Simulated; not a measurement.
A working input for CdSnN2 (I-42d, 8 atoms in the cell) (DFT, PBE, plane waves, default PAW files):

Input:
```yaml
# CdSnN2
crystal:
  lattice:
    - [-2.425301, 2.425301, 4.779525]
    - [2.425301, -2.425301, 4.779525]
    - [2.425301, 2.425301, -4.779525]
  atoms:
    - { symbol: Cd, position_ang: [0.000000, 2.425301, 2.389762] }
    - { symbol: Cd, position_ang: [0.000000, 0.000000, 0.000000] }
    - { symbol: Sn, position_ang: [2.425301, 0.000000, 2.389762] }
    - { symbol: Sn, position_ang: [0.000000, 0.000000, 4.779525] }
    - { symbol: N, position_ang: [1.212651, 1.248545, -1.194881] }
    - { symbol: N, position_ang: [1.212651, 1.176756, 3.584644] }
    - { symbol: N, position_ang: [3.602057, 1.212651, 1.194881] }
    - { symbol: N, position_ang: [-1.176756, 1.212651, 5.974406] }
basis:
  ecutwfc: 30.9 Ry
kpoints:
  mp_grid:
    grid: [7, 7, 7]
    shift: [0.5, 0.5, 0.5]
hamiltonian:
  xc: pbe
  pseudopotentials:
    kind: paw
scf:
  occupations:
    method: cold
    width: 0.02 Ry
output:
  forces: true
  eigenvalues: true
  stress: true
```

The run converged in 11 iterations: free energy E − TS (on the zero of these files) -30089.9756 eV; top of the valence band (on the code's own zero) 12.36 eV; gap on the k-point mesh 0.39 eV; pressure 20.48 GPa; largest force (vector length) 1.793 eV/Å. Each of these slips is then made, one at a time:

(1)
```diff
+  convergence:
+    dr2_threshold: 1.0e+00 eV
```

(2) The atoms keep their fractional coordinates here, so their positions in Å shrink with the cell:
```diff
-    - [-2.425301, 2.425301, 4.779525]
-    - [2.425301, -2.425301, 4.779525]
-    - [2.425301, 2.425301, -4.779525]
+    - [-1.283414, 1.283414, 2.529216]
+    - [1.283414, -1.283414, 2.529216]
+    - [1.283414, 1.283414, -2.529216]
```

Q: How does each altered input end?

A: 
(1) A convergence threshold that is too loose. The run converged in 4 iterations, and against the sound input the free energy stays essentially unchanged (within 1 meV/atom), the pressure moves little (20.48 to 20.46 GPa), the largest force moves little (1.793 to 1.795 eV/Å) and the gap on the mesh moves little (0.393 to 0.394 eV).

(2) Cell lengths in the wrong unit (bohr against Å). The run ended without a result after 10 iterations.
```
refused after 10 iterations: one_centre_occupation = 2.44e0 (threshold 2.00e0); read on the Cd atom at site 1 (counted from 0), in its partial waves of l = 1. The loop had accepted its state. The figure is how many electrons the atom's PAW partial-wave expansion lays in one spin orbital inside its sphere. Of a state that the partial waves describe, [...]
```

The starting cell was generated: these elements placed on a structure prototype, without a prior relaxation; it need not be a known phase or ordering of this composition. In the base run, with a pressure of about 20 GPa the cell is away from its equilibrium volume at this level. In the base run, forces exceed 1 eV/Å. The program's pressure includes its estimate of the finite-basis (Pulay) stress. The shifted mesh does not hold Γ, so a gap read on it misses any band edge there.

Left out of this page: 1 run of the series on a method kept out of this collection; 3 runs of the series outside the window shown, repeating another row's setting, or not comparable.
